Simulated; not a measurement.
# SiC with two functionals, biaxial strain +0.37 %, plane normal [001], relaxed out of plane

Start from SiC in the wurtzite structure (space group P6_3mc, No. 186; a = 3.092 Å, c = 5.074 Å). Axes: x lies along a and z along c of the hexagonal cell.

(Cell as relaxed with PBE.)

Levels (PAW, earlier PAW set): PBE (420 eV, no spin-orbit coupling); r2SCAN (500 eV, spin-orbit coupling left out).

Each level relaxes its own structure.

```
base                      PBE    r2SCAN
-------------------  --------  --------
volume per atom      10.50 Å³  10.34 Å³
lattice parameter a  309.2 pm  307.5 pm
band gap              2.31 eV   2.65 eV
```

Now apply this change: tensile biaxial strain of 0.37 % in the plane normal to [001], as in epitaxy on a mismatched substrate; the out-of-plane cell vector and the atoms relax.

| quantity | PBE | r2SCAN |
|---|---|---|
| mean in-plane stress (compression positive) | -2.1 GPa | -2.3 GPa |
| electron mass (principal values) | 0.27, 0.44, 0.44 mₑ (at K) | 0.26, 0.43, 0.43 mₑ (at K) |
| out-of-plane strain | -0.07 % | -0.06 % |
| band gap | 2.35 eV | 2.69 eV |
| shortest interatomic distance | 189.8 pm | 188.8 pm |

PBE's in-plane stress lies 0.2 GPa above r2SCAN's; PBE's band gap lies 0.34 eV below r2SCAN's; PBE's shortest interatomic distance lies 1.0 pm above r2SCAN's (0.5 %). Neither level is exact; r2SCAN is the comparison here, not a measurement.

Effective masses come from finite differences of ±0.01 Å⁻¹. Gaps are read on the SCF mesh and a high-symmetry path. Whether these cells are dynamically stable was not tested.
